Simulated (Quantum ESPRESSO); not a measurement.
## Habitual settings against a tight run: CsTlO (C2/m, 6 atoms in the cell)

Self-consistent single point.

```
CsTlO
1.0
    7.21446    -1.91724     0.00000
    7.21446     1.91724     0.00000
   -1.87921     0.00000     6.43466
Cs Tl O
2 2 2
Direct
  0.12157   0.12157   0.34356
  0.87843   0.87843   0.65644
  0.35019   0.35019   0.14021
  0.64981   0.64981   0.85979
  0.75207   0.75207   0.20372
  0.24793   0.24793   0.79628
```

Level of theory: LDA (PZ), GBRV 1.5 ultrasoft (LDA) pseudopotentials (plane waves; Quantum ESPRESSO 7.5).

Base settings: ecutwfc = 40 Ry; ecutrho = 200 Ry; occupations = fixed; potentials = {Cs: cs_lda_v1.uspp.F.UPF, Tl: tl_lda_v1.2.uspp.F.UPF, O: o_lda_v1.2.uspp.F.UPF}; K_POINTS = automatic 5 5 3 0 0 0; nbnd = 36; conv_thr = 1e-10 Ry; mixing_beta = 0.4.

Tight run (finer mesh or higher cutoff; not a proven limit): ecutwfc: 40 Ry → 56 Ry; ecutrho: 200 Ry → 280 Ry; conv_thr: 1e-10 Ry → 7.3e-11 Ry; K_POINTS: automatic 5 5 3 0 0 0 → automatic 7 7 5 0 0 0. It gave top of the valence band (on the code's own zero) 6.03 eV; gap on the k-point mesh 1.36 eV; pressure -4.03 GPa; largest force (vector length) 0.573 eV/Å.

Quick runs, as changes from the base:
- A: the base itself
- B: ecutwfc: 40 Ry → 28 Ry; ecutrho: 200 Ry → 140 Ry; occupations: fixed → smearing; nbnd: 36 → default; K_POINTS: automatic 5 5 3 0 0 0 → automatic 4 4 4 0 0 0; smearing: default → fermi-dirac; degauss: default → 0.019992 Ry
- C: ecutwfc: 40 Ry → 24 Ry; ecutrho: 200 Ry → 120 Ry; conv_thr: 1e-10 Ry → 7.3e-06 Ry; K_POINTS: automatic 5 5 3 0 0 0 → automatic 3 3 3 1 1 1
- D: ecutwfc: 40 Ry → 24 Ry; ecutrho: 200 Ry → 120 Ry; occupations: fixed → smearing; nbnd: 36 → default; K_POINTS: automatic 5 5 3 0 0 0 → automatic 1 1 1 0 0 0; smearing: default → gaussian; degauss: default → 0.0147 Ry
- E: ecutwfc: 40 Ry → 32 Ry; ecutrho: 200 Ry → 160 Ry; occupations: fixed → smearing; nbnd: 36 → default; conv_thr: 1e-10 Ry → 7.3e-05 Ry; K_POINTS: automatic 5 5 3 0 0 0 → automatic 6 6 6 0 0 0; smearing: default → fermi-dirac; degauss: default → 0.036749 Ry
- F: ecutwfc: 40 Ry → 28 Ry; ecutrho: 200 Ry → 224 Ry; occupations: fixed → smearing; nbnd: 36 → default; pseudopotentials: {Cs: cs_lda_v1.uspp.F.UPF, Tl: tl_lda_v1.2.uspp.F.UPF, O: o_lda_v1.2.uspp.F.UPF} → {Cs: Cs_pbe_v1.uspp.F.UPF, Tl: Tl_pbe_v1.2.uspp.F.UPF, O: O.pbe-n-kjpaw_psl.0.1.UPF}; K_POINTS: automatic 5 5 3 0 0 0 → automatic 4 4 4 0 0 0; smearing: default → marzari-vanderbilt; degauss: default → 0.019992 Ry; and 1 further keys [PBEsol]

Energies are extrapolated to zero smearing width, which holds to low order in the width alone (under cold and Methfessel-Paxton smearing the free energy itself is taken).

Dashes: gap of B, E, not readable under their wide Fermi–Dirac smearing, which partly fills states across the gap (no sign of a metal); time of C, D, under 30 s; gap of D, left out as unsure on this mesh or at this smearing; energy of F, another energy zero.

Gaps are read on each run's own mesh, which may miss the band edges.

† marks runs with another functional, U, potentials or spin treatment: their distance from the tight run is not a convergence error alone.

The count of work is k-points × plane waves × bands × iterations; it is no time. Core times come from one kind of shared machine and are given to one figure; runs under 30 s give none.

The starting cell comes from a database of computed structures (which also holds hypothetical and non-ambient phases and stackings), without a prior relaxation at this level. Its lattice was rescaled by a random factor within 2.5 % of one. Spin-orbit coupling is off. In the base run, with a pressure of about -4 GPa the cell is away from its equilibrium volume at this level.

```
run  energy less tight (meV/atom)  pressure less tight (GPa)  largest miss in a force vector (eV/Å)  gap on the mesh less tight (eV)  count of work / tight  core time / tight (rough)
---  ----------------------------  -------------------------  -------------------------------------  -------------------------------  ---------------------  -------------------------
A                            15.6                      -0.35                                  0.001                            0.085                   0.21                        0.2
B                           144.6                      -3.02                                  0.008                                –                  0.098                        0.1
C                           415.9                     -10.46                                  0.062                           -0.009                  0.020                          –
D                           699.0                      -8.09                                  1.579                                –                 0.0034                          –
E                           107.5                      -0.11                                  0.181                                –                   0.17                        0.2
F†                              –                      -9.90                                  0.210                            0.064                   0.11                        0.2
```

Among the runs at the tight run's level, the energy misses run from 15.6 to 699.0 meV/atom.
